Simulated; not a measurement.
Take CsSnI3 in the cubic perovskite structure (space group Pm-3m, No. 221) as the base.

```xyz
5
Lattice="6.2713 0.0000 0.0000 0.0000 6.2713 0.0000 0.0000 0.0000 6.2713" Properties=species:S:1:pos:R:3 pbc="T T T"
Cs     0.0000     0.0000     0.0000
Sn     3.1357     3.1357     3.1357
I      0.0000     3.1357     3.1357
I      3.1357     3.1357     0.0000
I      3.1357     0.0000     3.1357
```

Cartesian axes are those of the cell as printed.

Method: DFT with PBE, PAW potentials and a 420 eV plane-wave cutoff, spin-orbit coupling left out.

Strains are applied to the cell and any free atomic positions relax; under biaxial strain the out-of-plane vector relaxes too.

One change was made to it. Results:

The energy rises by 30 meV/atom; the band gap becomes zero (base: 0.45 eV); the pressure increases by 2.0 GPa to 2.1 GPa.

Q: Which of these changes matches the shifts?
A) biaxial strain −4.51 %, plane normal [001], relaxed out of plane
B) strain tensor (xx, yy, zz, yz, xz, xy) = (+1.37, −0.52, +0.33, +1.84, +1.50, +0.95) %
C) biaxial strain −2.15 %, plane normal [001], relaxed out of plane
D) isotropic strain −3.29 %
E) strain tensor (xx, yy, zz, yz, xz, xy) = (+0.00, −0.22, +1.26, −0.12, +0.71, −0.92) %

A: D, isotropic strain −3.29 %. For comparison, the band gap in the other runs: strain tensor (xx, yy, zz, yz, xz, xy) = (+1.37, −0.52, +0.33, +1.84, +1.50, +0.95) % gives 0.43 eV; biaxial strain −4.51 %, plane normal [001], relaxed out of plane gives zero; biaxial strain −2.15 %, plane normal [001], relaxed out of plane gives 0.16 eV; strain tensor (xx, yy, zz, yz, xz, xy) = (+0.00, −0.22, +1.26, −0.12, +0.71, −0.92) % gives 0.44 eV.

A case with no gap was solved on a k-mesh chosen for an insulator, which is coarse for it. Spin-orbit coupling, missing from the scalar runs, can matter with I. Stability against distortions was not tested. All final runs are without spin polarisation. Many cubic perovskites are stable only at high temperature; tilts and polar distortions were not tested. Gaps under 0.05 eV, about the width of the smearing, are given as zero. A zero or small gap of CsSnI3 under isotropic strain −3.29 %, CsSnI3 under biaxial strain −4.51 %, plane normal [001], relaxed out of plane and CsSnI3 under biaxial strain −2.15 %, plane normal [001], relaxed out of plane can be the functional's error rather than a property of the material.
